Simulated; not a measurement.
**Cohesive energy of Os (Fm-3m, No. 225, 1 atoms in the cell; start COD 1534943; another form than the element's usual one) at several levels of theory**

No measured value is used here.

| level (code) | value (eV/atom) | cell (Å³/atom) |
|---|---|---|
| LDA | 10.16 | 13.75 |
| PBEsol | 9.34 | 13.94 |
| r²SCAN | 7.96 | 14.08 |

Density-functional levels without +SOC have no spin–orbit coupling, which shifts binding energies of heavy elements. LDA, PBEsol, r²SCAN: the crystal's run has no spin polarisation, so it can have missed a magnetic state; the free atom is spin-polarised, with 4 μB. LDA, PBEsol, r²SCAN: the relaxation could not lower the start's symmetry, so the cell can be a saddle point above a distorted one. Each level is taken at its own relaxed cell. Cutoffs differ between the levels. The program's density-functional and Hartree–Fock values are scalar-relativistic unless marked +SOC, with PAW data made under PBE.

The program is a first-principles code.
